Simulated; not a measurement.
Band structure of MoSi2 (P1, 3 atoms in the cell).

```yaml
crystal:
  lattice:
    - [-1.60500, 1.60500, 3.92500]
    - [1.60500, -1.60500, 3.92500]
    - [1.60500, 1.60500, -3.92500]
  atoms:
    - { symbol: Si, position: [0.65498, 0.67219, 0.00563] }
    - { symbol: Si, position: [0.34358, 0.34846, 0.02831] }
    - { symbol: Mo, position: [0.00144, 0.97936, 0.96605] }
```

Method of the run: PBE (plane waves, PAW).

Settings: kpoints.mp_grid.grid = 5 5 7; hamiltonian.xc = pbe; hamiltonian.pseudopotentials = {kind: paw} (the program's default PAW files); scf.occupations.method = fermi_dirac; scf.occupations.width = 0.1 eV; kpoints.band_path.npoints = 8.

The starting cell has typed, rounded lattice constants, without a prior relaxation at this level. Its atoms were displaced at random from the sites of space group no. 139. Spin polarisation is off.

Levels in eV from the Fermi level, bands 8 to 14:
```json
[
 {"point": "Γ", "8": "-3.08", "9": "-2.62", "10": "-2.51", "11": "0.29", "12": "2.91", "13": "3.11", "14": "3.54"},
 {"point": "X", "8": "-5.16", "9": "-4.35", "10": "-3.00", "11": "-1.21", "12": "2.29", "13": "2.67", "14": "3.01"},
 {"point": "Y", "8": "-4.42", "9": "-3.77", "10": "-2.87", "11": "-1.78", "12": "1.76", "13": "2.05", "14": "2.58"},
 {"point": "S", "8": "-2.88", "9": "-2.34", "10": "-2.25", "11": "-0.41", "12": "1.51", "13": "2.73", "14": "3.88"},
 {"point": "Z", "8": "-2.20", "9": "-0.78", "10": "-0.70", "11": "-0.35", "12": "-0.18", "13": "0.56", "14": "4.64"},
 {"point": "S1", "8": "-2.88", "9": "-2.34", "10": "-2.25", "11": "-0.41", "12": "1.51", "13": "2.73", "14": "3.88"},
 {"point": "N", "8": "-4.47", "9": "-2.59", "10": "-2.46", "11": "-0.52", "12": "2.21", "13": "2.96", "14": "4.03"},
 {"point": "P", "8": "-6.00", "9": "-2.71", "10": "-2.06", "11": "-2.03", "12": "0.33", "13": "2.29", "14": "3.80"},
 {"point": "Y1", "8": "-4.43", "9": "-3.78", "10": "-2.86", "11": "-1.78", "12": "1.75", "13": "2.06", "14": "2.56"}
]
```

Bands cross the Fermi level along this path, so the cell is metallic at this level.

Keys are those of the program.
